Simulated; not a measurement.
InAs, response to strain

Consider InAs in the zinc blende structure (space group F-43m, No. 216; a = 6.186 Å). Axes: x, y, z lie along the cube axes.

Strains are applied to the cell and any free atomic positions relax; under biaxial strain the out-of-plane vector relaxes too.

All numbers come from PBE (plane waves to 420 eV, PAW, without spin-orbit coupling).

Notes on the quantities. energy relative to the base: free energy F.

| variant | energy relative to the base | volume per atom |
|---|---|---|
| base | 0 meV/atom | 29.59 Å³ |
| biaxial strain −2.50 %, plane normal [111], relaxed out of plane | +13 meV/atom | 28.55 Å³ |
| biaxial strain −2.08 %, plane normal [111], relaxed out of plane | +8.7 meV/atom | 28.72 Å³ |
| biaxial strain −1.67 %, plane normal [111], relaxed out of plane | +5.6 meV/atom | 28.90 Å³ |
| biaxial strain −1.25 %, plane normal [111], relaxed out of plane | +3.1 meV/atom | 29.07 Å³ |
| biaxial strain −0.83 %, plane normal [111], relaxed out of plane | … | 29.25 Å³ |
| biaxial strain −0.42 %, plane normal [111], relaxed out of plane | +0.3 meV/atom | 29.42 Å³ |
| biaxial strain +0.83 %, plane normal [111], relaxed out of plane | … | 29.95 Å³ |
| biaxial strain +1.67 %, plane normal [111], relaxed out of plane | +5.1 meV/atom | 30.31 Å³ |
| biaxial strain +2.50 %, plane normal [111], relaxed out of plane | +11 meV/atom | 30.67 Å³ |

**Question.** What belongs in the blanks?

**Answer.** 
- biaxial strain −0.83 %, plane normal [111], relaxed out of plane, energy relative to the base: +1.4 meV/atom
- biaxial strain +0.83 %, plane normal [111], relaxed out of plane, energy relative to the base: +1.3 meV/atom

The mesh was chosen for an insulator and is coarse for the gapless case. No phonon test of stability was made. The final runs are not spin-polarised.

The program is a first-principles code.
